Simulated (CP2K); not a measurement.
Input and output of a self-consistent single point for RuO2 (Cmm2, 6 atoms in the cell) (CP2K).

Method of the run: PBEsol, GPW, DZVP-MOLOPT-SR-GTH basis, GTH-PBE potentials (GTH_POTENTIALS) run with CP2K.

```
RuO2
1.0
    4.50347     0.00000     0.00000
    0.00000     4.50347     0.00000
    0.00000     0.00000     3.11933
Ru O
2 4
Cartesian
  0.00000   0.00000   0.05000
  2.25174   2.25174   1.55967
  1.37806   1.37806   0.00000
  3.62980   0.87367   1.55967
  0.87367   3.62980   1.55967
  3.12541   3.12541   0.00000
```

Reference input (self-consistent single point, DFT PBEsol, GPW, DZVP-MOLOPT-SR-GTH basis, GTH-PBE potentials (GTH_POTENTIALS)): CUTOFF = 500 Ry; REL_CUTOFF = 50 Ry; SMEAR/METHOD = FERMI_DIRAC; ELECTRONIC_TEMPERATURE = 1160.45 K; KPOINTS/SCHEME = MONKHORST-PACK 4 4 5; GAMMA_CENTERED = T; XC_FUNCTIONAL = PBE:PBESOL; Ru/BASIS_SET = DZVP-MOLOPT-SR-GTH-q16; Ru/POTENTIAL = GTH-PBE-q16; O/BASIS_SET = DZVP-MOLOPT-SR-GTH-q6; O/POTENTIAL = GTH-PBE-q6; METHOD = GPW. This run's input differs from it in these lines:

```diff
@@ -24,3 +24,3 @@
       MAX_SCF 100
-      ADDED_MOS 10
+      ADDED_MOS 1
       &DIAGONALIZATION
```

The program printed (abridged):

```
 SCF WAVEFUNCTION OPTIMIZATION

  Step     Update method      Time    Convergence         Total energy    Change
     1 NoMix/Diag. 0.20E+00      -     0.89232779      -253.7191214142 -2.54E+02
     2 Broy./Diag. 0.20E+00      -     0.17679607      -252.9141567771  8.05E-01
     3 Broy./Diag. 0.20E+00      -     0.19026801      -253.8524935621 -9.38E-01
     4 Broy./Diag. 0.20E+00      -     0.07651465      -253.8208246780  3.17E-02
     5 Broy./Diag. 0.20E+00      -     0.02886319      -253.3839101204  4.37E-01
     6 Broy./Diag. 0.20E+00      -     0.03183906      -253.0220501866  3.62E-01
   [... 90 lines left out ...]
    97 Broy./Diag. 0.20E+00      -     0.00687135      -253.1103456682 -1.12E-05
    98 Broy./Diag. 0.20E+00      -     0.00039924      -253.1103522301 -6.56E-06
    99 Broy./Diag. 0.20E+00      -     0.00657730      -253.1103340360  1.82E-05
   100 Broy./Diag. 0.20E+00      -     0.00689675      -253.1103459481 -1.19E-05
  Leaving inner SCF loop after reaching   100 steps.

  Overlap energy of the core charge distribution:               0.00000000001825
  Self energy of the core charge distribution:               -501.99444084675281
  Core Hamiltonian energy:                                    125.22938305742569
  Hartree energy:                                             157.32185350534655
   [... lines left out ...]
  Fermi energy:                                                 0.36881830142339
  Total energy:                                              -253.11034594810002
   [... lines left out ...]
 *  /   \                                                                      *
 * [ABORT]                                                                     *
 *  \___/     SCF run NOT converged. To continue the calculation regardless,   *
 *    |             please set the keyword IGNORE_CONVERGENCE_FAILURE.         *
 *  O/|                                                                        *
 * /| |                                                                        *
 * / \                                                            qs_scf.F:702 *
 *******************************************************************************

 ===== Routine Calling Stack =====

            4 scf_env_do_scf
            3 qs_energies
            2 qs_forces
            1 CP2K
Abort(1) on node 0 (rank 0 in comm 0): application called MPI_Abort(MPI_COMM_WORLD, 1) - process 0
```

The run ended unconverged after 100 iterations. 

The starting cell has typed, rounded lattice constants, without a prior relaxation at this level. Its lattice was rescaled by up to half a per cent. One atom was moved a little off its site on purpose. Values carry the incompleteness of an atom-centred basis. The potentials were made for another functional than the one used.

Cost on one core of a shared machine: roughly 4 min.
